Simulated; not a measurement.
A 84-atom cell of B on the Si site in beta Si3N4, charge −1, off equilibrium (a step of a relaxation). Level of theory: PBE, PAW (plane waves to 420 eV). 2×2×2 shifted k-points, no spin polarisation. The relaxation began from host sites, with small random moves.

```
84
Lattice="7.664 0.000 0.000 0.000 13.274 0.000 0.000 0.000 8.780" Properties=species:S:1:pos:R:3 pbc="T T T"
B      0.195     2.660     0.727
Si     1.353     5.394     0.730
Si     1.607     8.139     2.191
Si     2.230    11.751     0.733
Si     2.385     1.208     2.166
Si     3.623     3.936     2.184
Si     4.049     9.327     0.733
Si     5.229    12.120     0.734
Si     5.465     1.563     2.158
Si     6.115     5.016     0.731
Si     6.280     7.768     2.188
Si     7.454    10.567     2.196
N      0.020     4.290     0.718
N      0.004     8.834     2.198
N      0.965     2.207     2.090
N      1.385    11.282     2.196
N      1.412     6.406     2.184
N      2.419     0.197     0.729
N      2.452     8.611     0.732
N      2.835     4.475     0.729
N      3.827     2.206     2.171
N      3.837    11.057     0.733
N      4.867     8.817     2.193
N      5.224     4.639     2.196
N      5.275    13.075     2.190
N      6.277     6.798     0.733
N      6.368     2.027     0.730
N      6.635    11.066     0.733
Si     0.212     2.686     3.599
Si     1.389     5.456     3.655
Si     1.608     8.159     5.121
Si     2.226    11.767     3.654
Si     2.420     1.183     5.121
Si     3.619     3.937     5.120
Si     4.047     9.335     3.655
Si     5.228    12.125     3.653
Si     5.444     1.545     5.118
Si     6.060     5.082     3.658
Si     6.273     7.791     5.123
Si     7.454    10.578     5.122
N     -0.001     4.420     3.658
N      0.004     8.847     5.123
N      1.013     2.205     5.121
N      1.385    11.296     5.122
N      1.423     6.426     5.122
N      2.389     0.228     3.647
N      2.453     8.610     3.655
N      2.817     4.456     3.656
N      3.828     2.210     5.122
N      3.831    11.069     3.656
N      4.862     8.834     5.123
N      5.211     4.656     5.128
N      5.253    13.068     5.124
N      6.241     6.835     3.665
N      6.273     1.987     3.653
N      6.633    11.073     3.659
Si     0.213     2.684     6.639
Si     1.383     5.461     6.589
Si     1.606     8.141     8.053
Si     2.223    11.770     6.590
Si     2.390     1.209     8.081
Si     3.620     3.933     8.054
Si     4.046     9.336     6.590
Si     5.223    12.127     6.593
Si     5.473     1.560     8.084
Si     6.061     5.088     6.590
Si     6.278     7.771     8.060
Si     7.452    10.566     8.050
N     -0.001     4.420     6.578
N      0.003     8.837     8.047
N      0.967     2.206     8.149
N      1.384    11.280     8.049
N      1.404     6.411     8.057
N      2.381     0.230     6.598
N      2.450     8.614     6.588
N      2.809     4.449     6.586
N      3.832     2.209     8.062
N      3.829    11.068     6.592
N      4.867     8.819     8.052
N      5.215     4.653     8.047
N      5.273    13.076     8.055
N      6.241     6.837     6.585
N      6.273     1.985     6.587
N      6.633    11.076     6.587
```

**Question.** Which atoms (counted from 1) feel the largest forces, and how much energy is released by the end of this relaxation?

**Answer.** 
```
atom     Fx     Fy     Fz  size (eV/Å)
----  -----  -----  -----  -----------
B1    -0.07   0.29  -0.01         0.30
Si37  -0.16  -0.15   0.11         0.24
Si38   0.04   0.22   0.01         0.23
N27   -0.22  -0.02   0.05         0.22
Si5   -0.09  -0.18  -0.09         0.22
Si61  -0.12  -0.13  -0.10         0.20
Si9    0.16  -0.09  -0.08         0.20
Si30  -0.01   0.19   0.00         0.19
N53    0.04   0.17  -0.06         0.19
N18    0.01   0.14   0.12         0.18
N13    0.07  -0.13   0.10         0.18
N54   -0.04  -0.16  -0.05         0.17
N21    0.09   0.09   0.11         0.17
Si64   0.07  -0.15   0.04         0.16
N15    0.00   0.05   0.15         0.16
Si60  -0.04  -0.15   0.05         0.16
Si34  -0.08   0.07   0.11         0.15
Si33  -0.03  -0.13   0.06         0.15
N52    0.01  -0.09  -0.11         0.15
Si67   0.05   0.11  -0.08         0.14
N26   -0.07  -0.12   0.05         0.14
N74    0.05   0.13  -0.02         0.14
N80    0.01  -0.14  -0.03         0.14
Si29   0.12  -0.04  -0.02         0.13
N48    0.00  -0.12  -0.04         0.13
Si66   0.03   0.12   0.01         0.13
Si62   0.02   0.12  -0.02         0.13
Si4   -0.01  -0.11  -0.05         0.12
N46   -0.01   0.12  -0.02         0.12
Si8    0.01  -0.12  -0.03         0.12
N77    0.11  -0.04  -0.03         0.12
Si39   0.01   0.11   0.03         0.12
N71    0.00   0.05  -0.11         0.12
Si32  -0.04  -0.11   0.00         0.11
N24   -0.04  -0.06   0.09         0.11
N49    0.10   0.04  -0.04         0.11
N25   -0.02   0.10   0.04         0.11
N45   -0.02  -0.10  -0.04         0.11
Si11   0.02   0.10   0.05         0.11
Si57   0.07   0.02   0.08         0.11
Si58   0.08   0.06  -0.02         0.11
N83    0.05   0.07  -0.06         0.10
N43   -0.05   0.00  -0.09         0.10
Si36  -0.01  -0.09  -0.02         0.10
N70   -0.01  -0.09   0.04         0.10
N20   -0.05  -0.07   0.05         0.10
N82   -0.02  -0.09  -0.03         0.10
N78    0.00   0.09  -0.01         0.09
Si59  -0.04   0.09   0.00         0.09
N73   -0.01  -0.09  -0.01         0.09
N17   -0.06  -0.04   0.05         0.09
N72    0.05   0.07   0.03         0.09
N44    0.06   0.05  -0.03         0.08
Si40  -0.05   0.01   0.05         0.07
Si10   0.04   0.04  -0.04         0.07
Si2    0.07  -0.01  -0.02         0.07
N79    0.00  -0.06   0.02         0.07
Si6   -0.03   0.06  -0.02         0.07
N69   -0.06  -0.01  -0.01         0.06
N75    0.04  -0.05   0.01         0.06
N16    0.03   0.05   0.00         0.06
N76    0.00  -0.04  -0.03         0.06
N56    0.01   0.05  -0.02         0.06
N55    0.00   0.05   0.02         0.05
N81   -0.02   0.04   0.00         0.05
Si68   0.00   0.03  -0.03         0.04
Si12  -0.03  -0.02  -0.02         0.04
N28    0.00   0.03   0.03         0.04
N23    0.00  -0.04  -0.01         0.04
N42    0.00  -0.04  -0.01         0.04
N84   -0.01   0.04  -0.01         0.04
N51   -0.01  -0.04   0.00         0.04
N50    0.00   0.03  -0.02         0.04
Si31  -0.01   0.03   0.02         0.04
N22    0.00   0.04   0.01         0.04
N14   -0.02  -0.02  -0.03         0.04
N19    0.01  -0.04   0.00         0.04
Si35   0.03   0.00   0.01         0.03
Si7    0.01   0.03   0.00         0.03
Si3    0.00   0.02  -0.02         0.03
N41    0.01  -0.01   0.02         0.03
N47    0.00  -0.02  -0.01         0.02
Si65  -0.01  -0.02  -0.01         0.02
Si63   0.01   0.00  -0.01         0.01
```
Relaxation lowers the energy by 0.021 eV.
